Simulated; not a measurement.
Functionals compared on the clean, unreconstructed (111) surface of fcc Rh in a 2x2 cell, in the program (plane waves, PAW). The structure was relaxed with PBE; the other rows are single points on it. Cutoff 420 eV (500 eV for r2SCAN).

Slab: 16 atoms, 6.5 Å thick at the start (thin: gaps and levels are the slab's own); k 6x6x1, smearing 0.1 eV, dipole-corrected; 8 atoms held, the rest relaxed; symmetry of the start imposed; no spin, no spin-orbit, no U. These notes are the PBE run's.

```csv
functional,work function of the top face (eV),rough cost of the single point
PBE,5.15,–
RPBE,?,very roughly 50 core-seconds
r2SCAN,5.14,very roughly 100 core-seconds
```

Q: Complete the blanks.

A: 
- RPBE, work function of the top face (eV): 4.97

The program is a code for electronic structure.
